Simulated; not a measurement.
Stackings of InP, each relaxed in full; most need not occur in nature. Hexagonality is the share of layers with hexagonal neighbours. Left out are stackings that lost their coordination; one stacking stands for each hexagonality.

Methods: PBE (plane waves to 420 eV, PAW); HSE06 (plane waves to 420 eV, PAW). Geometries and values that name no level are of the first. No spin–orbit coupling; PBE gaps are too small against experiment. HSE06 ran on meshes of its own (6×6×2, 6×6×6, 6×6×3); its edges and gaps are taken over the mesh and over extra points off it, mostly where PBE has its edges.

| polytype (h, c layers) | hexagonality (%) | energy over the cubic stacking (meV/atom) |
|---|---|---|
| 3C (c) | 0 | 0.0 |
| 10H (hcccchcccc) | 20.00 | 1.0 |
| 21R (hccchcc) | 28.60 | 1.5 |
| 18R (hcccch) | 33.30 | 1.8 |
| 15R (hcchc) | 40.00 | withheld |
| 4H (hchc) | 50.00 | 2.7 |
| 7H (hcchhch) | 57.10 | 3.1 |
| 10H (hchhhchchc) | 60.00 | 3.2 |
| 18R (hcchhh) | 66.70 | 3.6 |
| 8H (hchhhhhc) | 75.00 | 4.1 |
| 10H (hchhhhhhhc) | 80.00 | 4.4 |
| 2H (hh) | 100.0 | 5.6 |

Q: Fit y = a + b x to the rows shown by least squares, with x the second column and y the third, and predict the withheld row.

A: The fit gives a = -0.08 and b = 0.0559, with a root-mean-square miss of 0.05 on the rows shown. At x = 40.00 it predicts 2.2; the run gives 2.1, a miss of +0.1.
